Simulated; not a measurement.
The parent structure is CdGa₂Se₄ (space group I-4, No. 82; a = 5.868 Å, c = 10.979 Å). Axes: x, y, z lie along a, b, c of the conventional cell.

The values are results of PBE, spin-orbit coupling left out, not measurements.

The change: the cell is stretched by 1.50 % along x with no lateral relaxation, atoms relaxed at fixed cell.

**Question.** Predict the stress tensor and what it implies for the stiffness.

**Answer.** Stress of the strained cell less that of the base (GPa, compression positive):
```
  -0.69   -0.01    0.00
  -0.01   -0.28    0.00
   0.00    0.00   -0.36
```

Then −Δσ_ii/ε with ε = 0.0150 gives secant stiffness values (nonlinear terms included at this strain): C11 ≈ 46 GPa, C12 ≈ 18 GPa and C13 ≈ 24 GPa.

Stability against distortions was not tested.
